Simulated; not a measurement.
A structure of (MgSe)7/(KF)7 rock salt (110) superlattice on MgSe off equilibrium:

```
CELL_PARAMETERS angstrom
      3.89453     0.00000     0.00000
      0.00000     5.50740     0.00000
      0.00000     0.00000    26.88325
ATOMIC_POSITIONS crystal
  Mg 0.00000 0.00000 0.00000
  Se 0.00000 0.50000 0.00000
  Mg 0.50000 0.50000 0.07243
  Se 0.50000 0.00000 0.07243
  Mg 0.00000 0.00000 0.14487
  Se 0.00000 0.50000 0.14487
  Mg 0.50000 0.50000 0.21730
  Se 0.50000 0.00000 0.21730
  Mg 0.00000 0.00000 0.28974
  Se 0.00000 0.50000 0.28974
  Mg 0.50000 0.50000 0.36217
  Se 0.50000 0.00000 0.36217
  Mg 0.00000 0.00000 0.43461
  Se 0.00000 0.50000 0.43461
  K  0.50000 0.50000 0.50603
  F  0.50000 0.00000 0.50603
  K  0.00000 0.00000 0.57646
  F  0.00000 0.50000 0.57646
  K  0.50000 0.50000 0.64688
  F  0.50000 0.00000 0.64688
  K  0.00000 0.00000 0.71730
  F  0.00000 0.50000 0.71730
  K  0.50000 0.50000 0.78773
  F  0.50000 0.00000 0.78773
  K  0.00000 0.00000 0.85815
  F  0.00000 0.50000 0.85815
  K  0.50000 0.50000 0.92857
  F  0.50000 0.00000 0.92857
```

Method: PBE (plane waves to 420 eV, PAW). Spin–orbit coupling is left out. Its k-point mesh 6×5×1, Fermi–Dirac width 0.01 eV.

Task: What forces act on the atoms (eV/Å, in the order given), and what is the pressure?

Result: 
| atom | Fx | Fy | Fz |
|---|---|---|---|
| Mg1 | 0.000 | 0.000 | 0.010 |
| Se2 | 0.000 | 0.000 | 2.186 |
| Mg3 | 0.000 | 0.000 | -0.315 |
| Se4 | 0.000 | 0.000 | -0.339 |
| Mg5 | 0.000 | 0.000 | 0.053 |
| Se6 | 0.000 | 0.000 | 0.095 |
| Mg7 | 0.000 | 0.000 | 0.000 |
| Se8 | 0.000 | 0.000 | 0.000 |
| Mg9 | 0.000 | 0.000 | -0.053 |
| Se10 | 0.000 | 0.000 | -0.095 |
| Mg11 | 0.000 | 0.000 | 0.315 |
| Se12 | 0.000 | 0.000 | 0.339 |
| Mg13 | 0.000 | 0.000 | -0.010 |
| Se14 | 0.000 | 0.000 | -2.186 |
| K15 | 0.000 | 0.000 | 2.231 |
| F16 | 0.000 | 0.000 | -0.749 |
| K17 | 0.000 | 0.000 | 0.073 |
| F18 | 0.000 | 0.000 | 0.129 |
| K19 | 0.000 | 0.000 | -0.017 |
| F20 | 0.000 | 0.000 | -0.026 |
| K21 | 0.000 | 0.000 | 0.000 |
| F22 | 0.000 | 0.000 | 0.000 |
| K23 | 0.000 | 0.000 | 0.017 |
| F24 | 0.000 | 0.000 | 0.026 |
| K25 | 0.000 | 0.000 | -0.073 |
| F26 | 0.000 | 0.000 | -0.129 |
| K27 | 0.000 | 0.000 | -2.231 |
| F28 | 0.000 | 0.000 | 0.749 |

Pressure: 0.54 GPa.
